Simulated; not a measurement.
Consider Os in the hcp (Mg type) structure (space group P6_3/mmc, No. 194; a = 2.7543 Å, c = 4.3474 Å; relaxed with 0.1 eV smearing). Axes: x lies along a and z along c of the hexagonal cell.

All numbers come from PBE (PAW, no SOC).

Strains are applied to the cell and any free atomic positions relax.

One change was made to it. Results:

```json
[
 {"quantity": "pressure (mean of the normal stresses, compression positive)", "base": "0.0 GPa", "after": "0.5 GPa"},
 {"quantity": "shortest interatomic distance", "base": "2.693 Å", "after": "2.657 Å"},
 {"quantity": "energy relative to the base (free energy F)", "base": "0 meV/atom", "after": "+13 meV/atom"}
]
```

### Question
Which change produced these results?
A. tensor shear ε_xz = +1.71 %
B. tensor shear ε_xz = +2.00 %
C. tensor shear ε_xz = +0.86 %
D. tensor shear ε_xz = +0.29 %

### Answer
A, tensor shear ε_xz = +1.71 %. For comparison, the energy relative to the base in the other runs: tensor shear ε_xz = +0.86 % gives +3.4 meV/atom; tensor shear ε_xz = +2.00 % gives +18 meV/atom; tensor shear ε_xz = +0.29 % gives +0.4 meV/atom.

Stability against distortions was not tested. The final runs are not spin-polarised.
